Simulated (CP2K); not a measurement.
## Several settings converged on Mg (P-3m1, 2 atoms in the cell)

```xyz
2
Lattice="3.2004 0.0000 0.0000 -1.6002 2.7716 0.0000 0.0000 0.0000 5.1944" Properties=species:S:1:pos:R:3 pbc="T T T"
Mg     0.0000     1.8477     1.3486
Mg     1.6002     0.9239     3.8958
```

Base method: LDA (Pade form), GPW, DZVP-MOLOPT-SR-GTH basis, GTH-PADE potentials (GTH_POTENTIALS) (CP2K 2026.2).

Base settings: CUTOFF = 1000 Ry; REL_CUTOFF = 50 Ry; SMEAR/METHOD = FERMI_DIRAC; ELECTRONIC_TEMPERATURE = 1160.45 K; KPOINTS/SCHEME = MACDONALD 6 6 3 0.08333333333 0.08333333333 0; XC_FUNCTIONAL = PADE; Mg/BASIS_SET = DZVP-MOLOPT-SR-GTH-q10; Mg/POTENTIAL = GTH-PADE-q10; METHOD = GPW; EPS_DEFAULT = 1e-10.

**The k-point mesh at a smearing width of 0.02 eV**

In this ladder: ELECTRONIC_TEMPERATURE = 232.09 K.

Only quantities that move along the ladder and can be compared are tabulated.

```tsv
KPOINTS/SCHEME	free energy less the last step's (meV/atom)	pressure (GPa)	largest difference of a force vector from the last step's (eV/Å)
MACDONALD 4 4 3 0.125 0.125 0	-63.72	-1.24	0.020
MONKHORST-PACK 5 5 3	-43.15	-1.23	0.028
MACDONALD 6 6 3 0.08333333333 0.08333333333 0	55.59	-1.01	0.005
MACDONALD 7 7 4 0 0 0.125	-14.58	-0.98	0.045
MONKHORST-PACK 9 9 5	3.34	-1.20	0.005
MACDONALD 11 11 6 0 0 0.08333333333	-13.49	-1.29	0.004
MONKHORST-PACK 13 13 7	3.92	-1.13	0.008
MACDONALD 16 16 9 0.03125 0.03125 0	1.22	-1.15	0.004
MACDONALD 19 19 10 0 0 0.05	0.00	-1.15	0.000
```

Coarsest KPOINTS/SCHEME that holds the free energy within 5 meV/atom of the last step, with all finer ones: MONKHORST-PACK 13 13 7; the step before is off by 13 meV/atom.

Coarsest KPOINTS/SCHEME that holds the pressure within 0.05 GPa of the last step, with all finer ones: MONKHORST-PACK 13 13 7; the step before is off by 0.14 GPa.

**The width of Fermi-Dirac smearing**

In this ladder: KPOINTS/SCHEME = MACDONALD 10 10 5 0.05 0.05 0.

Narrow widths need finer meshes than wide ones, so the last steps can hold mesh noise.

Only quantities that move along the ladder and can be compared are tabulated; pressure and forces are left out, as mesh noise rules them at narrow widths.

```csv
ELECTRONIC_TEMPERATURE,free energy less the last step's (meV/atom),energy extrapolated to zero width less the last step's (meV/atom)
11604.5 K,-614.58,-7.47
5802.26 K,-154.66,-4.62
3481.36 K,-57.49,-5.74
2320.9 K,-26.86,-4.35
1160.45 K,-6.57,-1.54
580.23 K,0.00,0.00
```

Widest ELECTRONIC_TEMPERATURE that holds the free energy within 5 meV/atom: not settled: the last two steps still differ by 6.6 meV/atom, over half the tolerance, so the ladder does not show it.

Widest ELECTRONIC_TEMPERATURE that holds the energy extrapolated to zero width within 2 meV/atom: not settled: the last two steps still differ by 1.5 meV/atom, over half the tolerance, so the ladder does not show it.

The extrapolation to zero width removes most of the smearing's effect on the energy.

**The width of cold smearing**

In this ladder: SMEAR/METHOD = MARZARI_VANDERBILT; ELECTRONIC_TEMPERATURE = default; KPOINTS/SCHEME = MACDONALD 10 10 5 0.05 0.05 0.

Narrow widths need finer meshes than wide ones, so the last steps can hold mesh noise.

Only quantities that move along the ladder and can be compared are tabulated; pressure and forces are left out, as mesh noise rules them at narrow widths.

| SIGMA | free energy less the last step's (meV/atom) |
|---|---|
| 1 eV | -7.87 |
| 0.5 eV | -8.79 |
| 0.3 eV | -3.85 |
| 0.2 eV | -1.83 |
| 0.1 eV | -0.43 |
| 0.05 eV | 0.00 |

Widest SIGMA that holds the free energy within 1 meV/atom: not settled: on this mesh, the noise at narrow widths can be as large as the differences shown, so the last step is no safe reference.

On the base run: the starting cell has typed, rounded lattice constants, without a prior relaxation at this level. Its lattice was rescaled by up to half a per cent. One atom was moved a little off its site on purpose. Values carry the incompleteness of an atom-centred basis. Without a gap this mesh is coarse (it stands for a supercell whose shortest vector is 16 Å).

Left out of this page: 4 runs of the series outside the window shown, repeating another row's setting, or not comparable.
